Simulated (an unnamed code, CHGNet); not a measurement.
# Enthalpy of formation of AlB2-type ZrB2: levels of theory against measurement

Reference value: -1.114 eV/atom (measured, 298 K, copied from a table, unchecked, not corrected to a static lattice; as tabulated in Wang et al. (2021), doi:10.1038/s41598-021-94550-5).

```csv
level (code),value (eV/atom),difference (eV/atom)
CHGNet-r²SCAN (CHGNet),-1.048,+0.066
LDA (unnamed code),-1.088,+0.026
PBE (unnamed code),-1.019,+0.095
PBEsol (unnamed code),-1.083,+0.031
rVV10 (unnamed code),-0.942,+0.172
r²SCAN (unnamed code),-1.068,+0.046
PBE0 (unnamed code),-1.118,-0.004
```

Leaving aside CHGNet-r²SCAN, which can be fitted to such values or carry a doubt: Nearest, and too close to rank with a margin of 0.050 eV/atom (twice that across the reference) picked here for doubts on the reference and the settings, and for temperature and zero-point motion: PBE0 (-0.004 eV/atom), LDA (+0.026 eV/atom), PBEsol (+0.031 eV/atom), r²SCAN (+0.046 eV/atom), PBE (+0.095 eV/atom). rVV10 (+0.172 eV/atom) misses by most. Within 0.3 eV/atom: LDA, PBE, PBEsol, rVV10, r²SCAN, PBE0. The least costly first-principles kind among them: DFT without exact exchange (LDA, PBE, PBEsol, rVV10, r²SCAN).

The measured value isn't corrected to a static lattice, so vibrations enter the comparison.  CHGNet-r²SCAN, LDA, PBE, PBEsol, rVV10, r²SCAN, PBE0: an element's reference phase differs from the standard state of thermochemical tables. PBE0: hybrids on metals are sensitive to the k mesh and can open a false gap. Values are at the level's own relaxed cell; PBE0 at the r²SCAN cell. The unnamed code's density-functional and Hartree–Fock values are scalar-relativistic unless marked +SOC, with PAW data made under PBE.

Machine-learned potentials (CHGNet-r²SCAN) are trained on DFT data, which may include these solids.

Differences are worked out from the printed values.

The unnamed code is a quantum-chemistry and plane-wave program.
